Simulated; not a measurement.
Starting geometry of a relaxation of a model of amorphous Si$_{24}$O$_{47}$Cl$_{2}$, as a machine-learned potential (CHGNet) left it. It is a model cell: composition and starting density were chosen by hand, and all elements were melted together.

```
Cl2O47Si24
1.0
   10.40744     0.00000     0.00000
    0.00000    10.40744     0.00000
    0.00000     0.00000    10.40744
Si O Cl
24 47 2
Direct
  0.24758   0.26441   0.80647
  0.50144   0.84223   0.51917
  0.84792   0.61989   0.39250
  0.86744   0.94990   0.72833
  0.38095   0.92886   0.96433
  0.21954   0.12475   0.05082
  0.01933   0.42083   0.69164
  0.60265   0.54728   0.54232
  0.35177   0.47588   0.97273
  0.01139   0.71885   0.58976
  0.05420   0.42212   0.28048
  0.18162   0.86409   0.15091
  0.59411   0.56737   0.82770
  0.79688   0.01105   0.22309
  0.86259   0.46853   0.93537
  0.70751   0.05098   0.48369
  0.09378   0.59786   0.03971
  0.22761   0.86117   0.45313
  0.31217   0.33011   0.23825
  0.75843   0.79480   0.16918
  0.65890   0.82456   0.90446
  0.31964   0.99258   0.69183
  0.57806   0.30323   0.37563
  0.82162   0.28746   0.18441
  0.97106   0.53064   0.35673
  0.16563   0.21123   0.93144
  0.80383   0.13885   0.13441
  0.54530   0.69259   0.53337
  0.76987   0.91486   0.84450
  0.17280   0.88636   0.30766
  0.78366   0.02013   0.61677
  0.69473   0.32646   0.27083
  0.36463   0.07800   0.01070
  0.47689   0.55994   0.93118
  0.35739   0.35528   0.87209
  0.53283   0.90633   0.94344
  0.71622   0.74538   0.02824
  0.61662   0.92646   0.45873
  0.20116   0.39337   0.33548
  0.90975   0.73924   0.47113
  0.95596   0.82446   0.69241
  0.88936   0.88875   0.17666
  0.01887   0.57490   0.65488
  0.62366   0.18595   0.47339
  0.37802   0.83040   0.42418
  0.66519   0.91986   0.20748
  0.95685   0.59285   0.96185
  0.08416   0.48009   0.13950
  0.93278   0.39299   0.81813
  0.10123   0.73628   0.11054
  0.22230   0.56565   0.95345
  0.29609   0.91468   0.82922
  0.81737   0.05473   0.37154
  0.83720   0.37733   0.05871
  0.45710   0.92759   0.64536
  0.15321   0.74341   0.52673
  0.32464   0.84022   0.08318
  0.36013   0.42828   0.12323
  0.95772   0.29863   0.26371
  0.54133   0.43617   0.45088
  0.57555   0.49750   0.68879
  0.31435   0.14753   0.72401
  0.75239   0.55096   0.49534
  0.16238   0.36133   0.71616
  0.44012   0.27074   0.30707
  0.76838   0.67234   0.26656
  0.22324   0.97414   0.56629
  0.72090   0.50799   0.89149
  0.23145   0.21000   0.17922
  0.61855   0.71916   0.79681
  0.13140   0.99860   0.08412
  0.94059   0.31168   0.55179
  0.98998   0.08163   0.79156
```

All values below come from PBE, scalar-relativistic without spin-orbit coupling (plane waves to 420 eV, PAW). Sampling: the zone centre alone; Fermi-Dirac width 0.02 eV; no spin polarisation. The cell may change its volume, not its shape.

Neighbours within Si-Si 2.60 Å, Si-O 1.90 Å, Si-Cl 2.56 Å, O-O 1.58 Å, O-Cl 2.02 Å, Cl-Cl 2.45 Å count as bonded. Two cations that share two anions don't count as bonded, nor two that share one unless they lie closer than Si-Si 2.38 Å.

What does the relaxation do?

The energy falls by 1 meV/atom in 7 steps, and the largest force component goes from 0.34 to 0.027 eV/Å. Self-consistency was reached. The volume changes by -0.0 %, to 1127.1 Å³ (the energy change holds a step of up to some meV/atom where a fresh plane-wave basis is taken at the new cell). Stress components of up to 1.7 GPa stay. Mean coordination at one set of cut-offs (metal atoms count anions alone where O, N, F or Cl are present): Si 4.00 to 4.00, O 2.00 to 2.00. Each Cl stays bonded to one Si.

Which 12 atoms move most, and how (Å, apart from the cell's own change and a common shift)?


| atom | dx | dy | dz |
|---|---|---|---|
| O49 | 0.09 | -0.04 | 0.08 |
| Cl73 | -0.07 | 0.01 | 0.08 |
| O29 | -0.09 | 0.07 | 0.01 |
| O63 | -0.01 | -0.08 | -0.08 |
| O45 | -0.05 | -0.07 | 0.03 |
| O40 | -0.07 | -0.01 | 0.06 |
| O69 | -0.03 | 0.07 | -0.05 |
| O36 | -0.04 | -0.08 | 0.02 |
| O56 | -0.07 | 0.03 | 0.05 |
| O41 | -0.07 | 0.00 | 0.05 |
| O68 | 0.05 | -0.04 | -0.06 |
| Si10 | -0.06 | 0.00 | 0.05 |
